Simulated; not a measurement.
Start of a relaxation of (GaAs)7/(InP)7 zinc blende (001) superlattice on Ge:

```
CELL_PARAMETERS angstrom
      4.07765     0.00000     0.00000
      0.00000     4.07765     0.00000
      0.00000     0.00000    41.38322
ATOMIC_POSITIONS crystal
  Ga 0.00000 0.00000 0.00000
  As 0.50000 0.00000 0.03464
  Ga 0.50000 0.50000 0.06928
  As 0.00000 0.50000 0.10391
  Ga 0.00000 0.00000 0.13855
  As 0.50000 0.00000 0.17319
  Ga 0.50000 0.50000 0.20783
  As 0.00000 0.50000 0.24246
  Ga 0.00000 0.00000 0.27710
  As 0.50000 0.00000 0.31174
  Ga 0.50000 0.50000 0.34638
  As 0.00000 0.50000 0.38101
  Ga 0.00000 0.00000 0.41565
  As 0.50000 0.00000 0.45029
  In 0.50000 0.50000 0.48600
  P  0.00000 0.50000 0.52280
  In 0.00000 0.00000 0.55959
  P  0.50000 0.00000 0.59638
  In 0.50000 0.50000 0.63317
  P  0.00000 0.50000 0.66996
  In 0.00000 0.00000 0.70675
  P  0.50000 0.00000 0.74354
  In 0.50000 0.50000 0.78033
  P  0.00000 0.50000 0.81712
  In 0.00000 0.00000 0.85391
  P  0.50000 0.00000 0.89070
  In 0.50000 0.50000 0.92749
  P  0.00000 0.50000 0.96429
```

These are PBE (plane waves to 420 eV, PAW) values and carry that method's errors. Scalar-relativistic, without spin–orbit coupling. Its k-point mesh 8×8×1, Fermi–Dirac width 0.01 eV.

Held fixed: cell quantities a, b, angles; free forces relaxed under 0.02 eV/Å.

Q: What does it relax into, and how much energy is released?

A: The energy falls by 0.204 eV, and the end has space group Pmm2, which the start had and the run cannot lower.

```
CELL_PARAMETERS angstrom
      4.07765     0.00000     0.00000
      0.00000     4.07765     0.00000
      0.00000     0.00000    41.59285
ATOMIC_POSITIONS crystal
  Ga 0.00000 0.00000 0.99956
  As 0.50000 0.00000 0.03396
  Ga 0.50000 0.50000 0.06830
  As 0.00000 0.50000 0.10272
  Ga 0.00000 0.00000 0.13712
  As 0.50000 0.00000 0.17153
  Ga 0.50000 0.50000 0.20594
  As 0.00000 0.50000 0.24035
  Ga 0.00000 0.00000 0.27476
  As 0.50000 0.00000 0.30917
  Ga 0.50000 0.50000 0.34359
  As 0.00000 0.50000 0.37800
  Ga 0.00000 0.00000 0.41248
  As 0.50000 0.00000 0.44653
  In 0.50000 0.50000 0.48649
  P  0.00000 0.50000 0.52351
  In 0.00000 0.00000 0.56058
  P  0.50000 0.00000 0.59759
  In 0.50000 0.50000 0.63461
  P  0.00000 0.50000 0.67162
  In 0.00000 0.00000 0.70863
  P  0.50000 0.00000 0.74564
  In 0.50000 0.50000 0.78265
  P  0.00000 0.50000 0.81967
  In 0.00000 0.00000 0.85668
  P  0.50000 0.00000 0.89369
  In 0.50000 0.50000 0.93067
  P  0.00000 0.50000 0.96801
```
